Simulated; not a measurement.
Band offsets of InAs less GaAs at a (001) junction, both in the zinc blende type on the lattice of GaAs, plain interfaces, from a 6/6 superlattice relaxed at PBE. Every level ran on that geometry; hybrids on coarser meshes.

Values marked by level come from PBE (plane waves to 420 eV, PAW); HSE06 (plane waves to 420 eV, PAW); HSE06 with spin-orbit coupling (plane waves to 420 eV, PAW). Geometries and values that name no level are of the first. Values not marked SOC have no spin–orbit coupling; PBE gaps are too small against experiment. Its k-point mesh 8×8×1, Fermi–Dirac width 0.01 eV. HSE06 ran on meshes of its own (5×5×4, 5×5×3, 4×4×1, 4×4×3); its edges and gaps are taken over the mesh and over extra points off it, mostly where PBE has its edges.

| level | valence offset (eV) | conduction offset (eV) | alignment |
|---|---|---|---|
| HSE06 | +0.41 | -0.44 | – |
| HSE06+SOC | +0.41 | -0.43 | type I |

### Question
Why is there no PBE row?

### Answer
PBE closes the gap, or all but closes it, in a layer or in the superlattice, so band counts don't tell its edges and its line-up can't be trusted.
